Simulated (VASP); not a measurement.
TlCl: band gap against strain

TlCl (CsCl type, Pm-3m, 26.742 Å³/atom and stress up to 0.03 GPa in the relaxed cell, cube axes along x, y and z) under a strain ε along a cube axis (axis z), the other axes held. PBEsol in VASP (plane waves, PAW), 480 eV, 8×8×8 Γ-centred mesh, Gaussian smearing 0.05 eV; ions are relaxed, or left where forces stay under 0.02 eV/Å, within the symmetry of each cell. Against the start cell, which lies near the measured one, the relaxed cell differs by -5.5 % in volume; the values below rest on it. Gaps are the smallest on the run's k-mesh, which can miss an edge that lies off it, without spin-orbit coupling; in all rows the valence edge lies at about 0.8 Å⁻¹ from Γ and the conduction edge at about 0.8 Å⁻¹ from Γ.

Here s stands for strain and Eg for gap.

| strain (%) | gap (eV) |
|---|---|
| -3.00 | ? |
| -1.50 | 1.68 |
| -1.00 | 1.72 |
| -0.50 | 1.76 |
| 0.00 | 1.80 |

The 4 complete rows are fitted with a straight line, Eg against s. Means: s -0.75000, Eg 1.740. About the means, the sum of products is 0.10000 and the sum of squares of s is 1.2500; the slope is their ratio. Least squares gives Eg = 1.800 + 0.0800·s. Residuals (row less fit): 0.000, 0.000, 0.000, 0.000; standard error 0.000 (degrees of freedom: 2). Over these rows the gap moves by about 8.0 eV per unit strain; the rounding of the gaps to 0.01 eV, not the zero scatter, limits how well this slope is known.

### Question
Estimate the missing Eg (s = -3.00); what did the run itself give?

### Answer
Eg = 1.800 + 0.0800 × (-3.0) = 1.560 eV. The calculation gives 1.56 eV, which the fit meets to the printed digits. The row lies outside the fitted rows, so this is an extrapolation. The scatter of the fitted rows lies at the last printed digit.

With Pb, Bi, Tl or Hg spin-orbit coupling changes such a gap by tenths of an eV to over 1 eV. Symmetry holds both ions at their sites in the two-atom cell, so a polar shift or a larger repeat unit isn't tested. Spin-orbit coupling is left out, which can shift this property for TlCl. Rows are the converged runs of the series near zero and its far end, less any whose ions stayed unrelaxed beside relaxed ones; series whose fitted rows scatter by over a few per cent of the range, as at a crossing or softening among them, aren't shown in this form. Most that stay on the fit to the last digits aren't either.
